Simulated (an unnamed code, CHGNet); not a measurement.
Y (hcp), pyramidal I {10-11} plane, cut in the gap of 0.46 Å, slip along 1/3<11-20>

One fault in a tilted periodic cell of 10 layers (13.832 Å high, held); atoms relax along the normal alone, which with the held height raises the peaks somewhat. Slip vector 3.653 Å long. Levels: PBE (unnamed code, plane waves, PAW) and the machine-learned potential CHGNet 0.3.0.

Spin-orbit coupling is left out.

```csv
fraction of slip,CHGNet γ (mJ/m²),PBE γ (mJ/m²)
0.000,0,0
0.083,14,47
0.167,49,155
0.250,92,257
0.333,136,(withheld)
0.417,171,(withheld)
0.500,183,313
0.583,171,(withheld)
0.667,136,(withheld)
0.750,92,257
0.833,49,155
0.917,14,47
```

### Question
What belongs in the gaps?

### Answer

- 0.333, PBE γ (mJ/m²): 310
- 0.417, PBE γ (mJ/m²): 317
- 0.583, PBE γ (mJ/m²): 317
- 0.667, PBE γ (mJ/m²): 310

At the PBE peak CHGNet gives 54 % of the PBE energy.
